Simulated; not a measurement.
Step 2 of the relaxation of Zr vacancy + 2 H in polar orthorhombic ZrO2, charge −1: positions (Å) and forces (eV/Å). Level of theory: PBE, PAW (plane waves to 420 eV). 2×2×2 shifted k-points, spin-polarised from a moment of 1 μB. The relaxation began from the geometry relaxed at the charge before, with small random moves. Other starts of this defect can end lower.

```
97
Lattice="10.6476 0.0000 0.0000 0.0000 10.1959 0.0000 0.0000 0.0000 10.2564" Properties=species:S:1:pos:R:3:forces:R:3 pbc="T T T"
Zr     2.4313     1.3667     3.8427    0.2496    0.1550    0.0613
Zr     2.8090     3.7195     1.3024   -0.0373   -0.0253   -0.1257
Zr     5.1460     3.7365     3.8838   -0.0113    0.0631   -0.0533
O      0.7051     0.3710     3.4769   -0.0694    0.0992   -0.0655
O      1.3646     2.8941    -0.0332   -0.0609    0.0783    0.1242
O      1.4915     2.8859     2.7027   -0.0080   -0.1708   -0.0236
O      1.9283     0.2576     0.5034   -0.0039   -0.0466    0.1076
O      3.4056     4.7977     3.1669   -0.0768    0.0294   -0.0109
O      3.8825     2.3329     0.0516    0.2016   -0.0076   -0.0120
O      4.1070     2.4043     2.5807    0.0656   -0.1212    0.1602
O      4.5885     4.7834     0.5549    0.0090   -0.0050    0.0427
Zr     0.1737     1.3578     6.4377   -0.2294   -0.1030   -0.0697
Zr     2.4182     1.3700     9.0837    0.1727   -0.2739    0.0889
Zr     2.8241     3.7168     6.4524    0.0336    0.1327    0.0616
Zr     5.1568     3.7338     9.0055   -0.1150    0.0917    0.0810
O      0.7003     0.3088     8.2459    0.0859    0.0948   -0.0602
O      1.2046     2.7583     5.2073    0.1387   -0.0526   -0.0745
O      1.4469     2.6971     7.7108   -0.1868    0.0008    0.0752
O      1.9673     0.3356     5.7559    0.0208    0.2070   -0.0304
O      3.3705     4.7544     8.2816   -0.0257    0.0041   -0.0607
O      3.8605     2.3677     5.1699   -0.0581   -0.0462   -0.0778
O      4.1130     2.3849     7.7422    0.0709   -0.0484   -0.1407
O      4.6076     4.7694     5.7095   -0.0375   -0.0921    0.0163
Zr     0.1596     6.4679     1.3369   -0.2003    0.0193   -0.1356
Zr     2.4827     6.4628     3.8858    0.0330    0.2037   -0.0178
Zr     2.7998     8.8667     1.3061    0.0865    0.0121    0.0391
Zr     5.1417     8.8411     3.8888   -0.0844   -0.0663   -0.0544
O      0.6996     5.4930     3.1852   -0.0175   -0.0407    0.0613
O      1.1692     7.8069     0.0386    0.1239   -0.0229    0.0388
O      1.4293     7.8901     2.6272    0.0200   -0.0865   -0.0184
O      1.9652     5.5038     0.6534   -0.0301   -0.1116    0.0114
O      3.3802     9.8813     3.1403   -0.0390    0.0246   -0.1384
O      3.8512     7.4866     0.0502    0.0489   -0.0408   -0.0778
O      4.1070     7.4721     2.6157    0.0811   -0.0542    0.0612
O      4.6226     9.8537     0.5845    0.0237   -0.0021    0.0487
Zr     0.1674     6.4063     6.4524    0.0114    0.1623    0.1926
Zr     2.4861     6.4261     9.0381   -0.0072    0.1151    0.0263
Zr     2.8272     8.8439     6.4804    0.0387   -0.2467    0.0700
Zr     5.1497     8.8494     9.0139    0.0361    0.0096    0.0633
O      0.7128     5.4228     8.2906   -0.0381   -0.1627    0.0341
O      1.1929     7.8307     5.2004    0.0841   -0.1481    0.0815
O      1.4497     7.8070     7.7566    0.1816    0.0541   -0.0825
O      1.9572     5.4300     5.7196   -0.0535    0.0235   -0.0250
O      3.3927     9.8600     8.2753   -0.1273    0.1322   -0.0408
O      3.8538     7.4721     5.1754    0.0735    0.0793    0.1299
O      4.1216     7.4574     7.7511   -0.0232    0.0011   -0.1188
O      4.6057     9.8663     5.7106   -0.0003   -0.0629    0.0380
Zr     5.4778     1.3596     1.3117   -0.1938   -0.0067   -0.0068
Zr     7.7858     1.3291     3.8875    0.0084    0.1180    0.1527
Zr     8.1022     3.7635     1.2897    0.1827   -0.0714   -0.0997
Zr    10.5253     3.7262     3.8523   -0.0831    0.2531    0.0760
O      6.0156     0.3320     3.1652    0.0835    0.0845   -0.0579
O      6.4754     2.7274     0.0518   -0.0210    0.0002   -0.0451
O      6.7697     2.7156     2.6094    0.0566    0.0420    0.0765
O      7.2851     0.3565     0.6031    0.0648   -0.0507   -0.0395
O      8.7236     4.7348     3.1281   -0.0198   -0.0475    0.1057
O      9.0398     2.5394    -0.0631    0.1297    0.0655    0.0313
O      9.4184     2.3463     2.5655   -0.2679    0.1279    0.1695
O      9.9128     4.7947     0.5829    0.2134    0.1683    0.0893
Zr     5.4713     1.3767     6.4594   -0.0531   -0.1661    0.0903
Zr     7.8460     1.3827     9.0147   -0.1768   -0.1160   -0.0386
Zr     8.1656     3.7320     6.4340    0.0494    0.1376    0.0463
Zr    10.4912     3.6890     9.0898   -0.2777    0.1026   -0.1351
O      6.0268     0.3383     8.2719    0.0571    0.0878   -0.0169
O      6.5130     2.7257     5.1833    0.0802   -0.0343   -0.0803
O      6.7858     2.7452     7.7310   -0.0746   -0.1060    0.0821
O      7.2623     0.3308     5.7226   -0.0620    0.1136   -0.0725
O      8.7055     4.7939     8.2191    0.0454   -0.0465   -0.0664
O      9.2007     2.3705     5.1300   -0.0819   -0.0450   -0.0051
O      9.4363     2.3493     7.7085    0.1381    0.0330   -0.0281
O      9.9338     4.7534     5.6904    0.0215   -0.0292   -0.0799
Zr     5.4638     6.4678     1.3154    0.0268   -0.0074   -0.0886
Zr     7.8241     6.4329     3.8746    0.0296    0.0676   -0.0866
Zr     8.1458     8.8506     1.3177    0.0386   -0.0958    0.2163
Zr    10.4712     8.8311     3.9265   -0.0778    0.0101   -0.1165
O      6.0545     5.4195     3.1176    0.0082   -0.0190   -0.0011
O      6.5246     7.8219     0.0485   -0.0887    0.1002   -0.0484
O      6.7851     7.8324     2.6015   -0.1122   -0.0360    0.0183
O      7.2536     5.4343     0.5514   -0.1425    0.1024   -0.0461
O      8.6762     9.8622     3.1860    0.1263   -0.1742   -0.1680
O      9.1677     7.4788     0.0380   -0.0383    0.0279   -0.0927
O      9.4101     7.4777     2.6019    0.0825   -0.0797    0.0543
O      9.9773     9.8196     0.5816    0.5119    0.2762    0.2241
Zr     5.4821     6.4527     6.4458   -0.0304   -0.0694    0.0316
Zr     7.8214     6.4502     8.9881    0.1146   -0.0550    0.1488
Zr     8.1373     8.8349     6.4458    0.1109   -0.0307    0.1293
Zr    10.4872     8.8039     8.9739    0.0055    0.0997    0.0405
O      6.0337     5.4332     8.2652    0.0099    0.0077   -0.0556
O      6.5255     7.8101     5.1620   -0.0519    0.0688    0.0120
O      6.7835     7.8230     7.7333   -0.0856   -0.0080   -0.0420
O      7.2601     5.4198     5.6855    0.0263   -0.0307    0.0142
O      8.6859     9.8519     8.2950    0.0253   -0.0707    0.0432
O      9.1800     7.4537     5.1733   -0.0210   -0.0108    0.0116
O      9.4456     7.4630     7.7270   -0.1287   -0.0578   -0.0915
O      9.9190     9.8299     5.7770   -0.0575    0.0191    0.0342
H      0.2079     0.0336     0.8719   -0.6169   -0.2124   -0.2921
H     -0.6502     1.6902     2.1500    0.1661   -0.1918   -0.1967
```

The cell's energy here lies 0.16 eV above the relaxed end, reached after 16 steps.
